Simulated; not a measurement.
Base system: SiS₂ (space group Ibam, No. 72; a = 5.803 Å, b = 9.892 Å, c = 5.546 Å; made of chains).

One thing is altered: 1.59 holes added to each primitive cell (6 atoms), a density of 1.0×10^22 cm⁻³, with a uniform compensating background at fixed cell, relaxed atoms and a 300 K Fermi–Dirac width.

Calculations: plane-wave PAW DFT at the r2SCAN level (unnamed code 500 eV), no spin polarisation, no SOC.

Base, band edges from the VBM (valence, conduction): W -0.83, 3.89; T -0.02, 4.46; Γ -0.38, 4.12; S -0.74, 3.87; R -0.72, 3.83; X -0.17, 3.44; G₀ -0.75, 3.39; Λ₀ -0.75, 3.39; Σ₀ -0.03, 3.97; F₀ -0.03, 3.97 eV.

Question: Give the band edges at the high-symmetry points of the new zone, measured from its valence-band maximum.

Answer: 
```csv
point,valence edge (eV),conduction edge (eV)
Γ,-0.34,4.54
X,-0.15,3.76
F₀,-0.02,4.24
Σ₀,-0.02,4.24
Λ₀,-0.67,3.80
G₀,-0.67,3.80
R,-0.65,4.17
W,-0.75,4.22
S,-0.65,4.24
T,-0.02,4.67
```

The valence and conduction bands are 3.69 eV apart, indirect, Σ₀–Γ (22 % along) → G₀–X (50 % along). The Fermi level lies 0.59 eV below the valence-band maximum, so the doped crystal is a metal at this level.

Carriers are added with a uniform compensating background; total energy and stress of such cells depend on the potential's zero and are not compared; many-body gap narrowing is missing at this level. No phonon test of stability was made. No dispersion term is included, though the crystal is made of layers, chains or molecules, so its spacings can come out too wide.
